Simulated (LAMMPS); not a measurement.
Quenches with several potentials: a melt of Ni (fcc), cooled from 2590 K to 300 K at 1e+14 K/s, at zero pressure.

Models:
- EAM-type CuNi.eam.alloy: classical MD, pair style eam/alloy, file CuNi.eam.alloy (LAMMPS); Onat and Durukanoglu, J Phys Cond Matt, 26, 035404 (2014)
- EAM-type Ni.adp: classical MD, pair style adp, file Ni.adp (LAMMPS); Mishin et al, Acta Mater, 53, 4029 (2005)
- EAM-type NiAlH_jea.eam.alloy: classical MD, pair style eam/alloy, file NiAlH_jea.eam.alloy (LAMMPS); Moody and Baskes, Modell Sim Mater Sci Eng, 3, 289-307 (1995)
- EAM-type smf7: classical MD, pair style eam, the elements' _smf7.eam files (smf7) (LAMMPS); Foiles, Phys Rev B 32, 7685 (1985)
- EAM-type universal-3 set of Foiles, Baskes and Daw: classical MD, pair style eam, the elements' _u3.eam files (universal-3 set of Foiles, Baskes and Daw) (LAMMPS); Foiles et al, Phys Rev B, 33, 7983 (1986)
- MEAM MoCoNiVFeAlCr_2nn.meam: classical MD, pair style meam, file MoCoNiVFeAlCr_2nn.meam (LAMMPS); Wang, J., Kwon, H., Kim, H.S. et al. A neural network model for high entropy alloy design. npj Comput Mater 9, 60 (2023).
- MEAM Ni.meam: classical MD, pair style meam, file Ni.meam (LAMMPS)
- MEAM library.meam-Ni: classical MD, pair style meam, file library.meam (library.meam-Ni) (LAMMPS); Baskes, Phys Rev B, 46, 2727-2742 (1992)
- SNAP Ni_Zuo_JPCA2020.quadratic.snap: MD with a machine-learned potential, pair style snap, file Ni_Zuo_JPCA2020.quadratic.snap (LAMMPS); Y. Zuo, C. Chen, X, Li, Z. Deng, Y. Chen, J. Behler, G. Csányi, A. V. Shapeev, A. P. Thompson, M. A. Wood, S. P. Ong, "Performance and Cost Assessment of Machine Learning Interatomic Potentials" J. Phys. Chem. A 124, 4, 731-745 (2020)
- SNAP Ni_Zuo_JPCA2020.snap: MD with a machine-learned potential, pair style snap, file Ni_Zuo_JPCA2020.snap (LAMMPS); Y. Zuo, C. Chen, X, Li, Z. Deng, Y. Chen, J. Behler, G. Csányi, A. V. Shapeev, A. P. Thompson, M. A. Wood, S. P. Ong, "Performance and Cost Assessment of Machine Learning Interatomic Potentials" J. Phys. Chem. A 124, 4, 731-745 (2020)

```tsv
potential	state	density	coordination number	most common Ni-Ni-Ni angle	energy above the crystal	rough cost (ms per atom and simulated ps)
EAM-type CuNi.eam.alloy	glass	8.55 g/cm³ (one sample)	12.9 (counted to 3.26 Å)	at the 3° bin centred on 58.5°, after smoothing over three bins (mean of all 96°)	-	1 to 3
EAM-type Ni.adp	glass	8.65 g/cm³ (one sample)	13.0 (counted to 3.26 Å)	at the 3° bin centred on 58.5°, after smoothing over three bins (mean of all 96°)	0.127 eV/atom	1 to 3
EAM-type NiAlH_jea.eam.alloy	glass	8.34 g/cm³ (one sample)	12.8 (counted to 3.26 Å)	at the 3° bin centred on 58.5°, after smoothing over three bins (mean of all 96°)	0.104 eV/atom	1 to 3
EAM-type smf7	glass	8.56 g/cm³ (one sample)	13.0 (counted to 3.26 Å)	at the 3° bin centred on 58.5°, after smoothing over three bins (mean of all 96°)	0.120 eV/atom	0.3 to 1
EAM-type universal-3 set of Foiles, Baskes and Daw	glass	8.53 g/cm³ (one sample)	12.7 (counted to 3.22 Å)	at the 3° bin centred on 58.5°, after smoothing over three bins (mean of all 96°)	0.114 eV/atom	0.3 to 1
MEAM MoCoNiVFeAlCr_2nn.meam	partly crystallised	8.52 g/cm³ (one sample)	11.8 (counted to 3.06 Å)	at the 3° bin centred on 58.5°, after smoothing over three bins (mean of all 97°)	0.158 eV/atom	10 to 30
MEAM Ni.meam	glass	8.41 g/cm³ (one sample)	10.1 (counted to 2.86 Å)	at the 3° bin centred on 58.5°, after smoothing over three bins (mean of all 98°)	0.150 eV/atom	3 to 10
MEAM library.meam-Ni	glass	8.45 g/cm³ (one sample)	10.2 (counted to 2.86 Å)	at the 3° bin centred on 58.5°, after smoothing over three bins (mean of all 98°)	0.175 eV/atom	3 to 10
SNAP Ni_Zuo_JPCA2020.quadratic.snap	crystallised	8.64 g/cm³ (one sample)	11.9 (counted to 3.06 Å)	at the 3° bin centred on 58.5°, after smoothing over three bins (mean of all 97°)	0.088 eV/atom	30 to 100
SNAP Ni_Zuo_JPCA2020.snap	crystallised	8.69 g/cm³ (one sample)	11.7 (counted to 3.02 Å)	at the 3° bin centred on 58.5°, after smoothing over three bins (mean of all 97°)	0.087 eV/atom	30 to 100
```

Costs are rough: whole-run CPU time with set-up and analysis, from shared machines, in bands a factor of about three wide.

Caution (rows MEAM MoCoNiVFeAlCr_2nn.meam; SNAP Ni_Zuo_JPCA2020.quadratic.snap; SNAP Ni_Zuo_JPCA2020.snap): the cell keeps the atom count and shape of the starting crystal, which eases freezing, most of all in small cells. The two SNAP cells held only 108 atoms, the MEAM cells 500 or 864 and the EAM-type cells 864 or 2048, so the difference between glass and crystal can't be put down to the potentials alone. "Crystallised" doesn't mean a perfect crystal here: both SNAP samples still lie about 0.09 eV/atom above it and remain strongly disordered.

Caution: the potential MEAM library.meam-Ni is a first-neighbour MEAM set with a 4 Å cutoff, used here without a parameter file and away from the static properties it was fitted to.
